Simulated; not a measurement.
A computed series for NbP: alloy series

Base system: NbP (space group I4_1md, No. 109).

```
NbP
1.0
   -1.67354     1.67354     5.71338
    1.67354    -1.67354     5.71338
    1.67354     1.67354    -5.71338
Nb P
2 2
Direct
  0.99928   0.99928   0.00000
  0.74928   0.24928   0.50000
  0.41672   0.41672   0.00000
  0.16672   0.66672   0.50000
```

The other end (x = 1) is YP (space group I4_1md, No. 109; a hypothetical phase, not in the database extracts checked): 23.30 Å³/atom, gap zero; this end may not be an ambient phase.

Y replaces a fraction x of Nb; each row is one arrangement (x, atoms in the cell, starting space group or random), fully relaxed.

The values are results of an electronic-structure code, PBE, PAW, cutoff 420 eV, scalar-relativistic without spin-orbit coupling, not measurements.

Notes on the quantities. mixing energy: to 0.01 eV only: unlike meshes or grids; against an end that may be hypothetical; deviation of the volume from the linear: Vegard-type) interpolation.

| change | mixing energy | shortest interatomic distance | deviation of the volume from the linear |
|---|---|---|---|
| base | – | 2.542 Å | – |
| x(Y) = 0.25, 8 atoms, Pmm2 | +0.11 eV/atom | 2.510 Å | -1.7 % |
| x(Y) = 0.5, 8 atoms, Pc | +0.20 eV/atom | 2.554 Å | -2.1 % |
| x(Y) = 0.75, 8 atoms, Cm | +0.13 eV/atom | 2.588 Å | -1.5 % |
| x(Y) = 0.75, 8 atoms, C2 | +0.17 eV/atom | 2.559 Å | -1.8 % |

These are small ordered cells, not random alloys; other orderings at the same x differ. Stability against distortions was not tested. All final runs are without spin polarisation. Y3NbP4 has a high density of states at the Fermi level and may be magnetic at this level. A zero or small gap of NbP, YP and YNbP2 can be the functional's error rather than a property of the material.
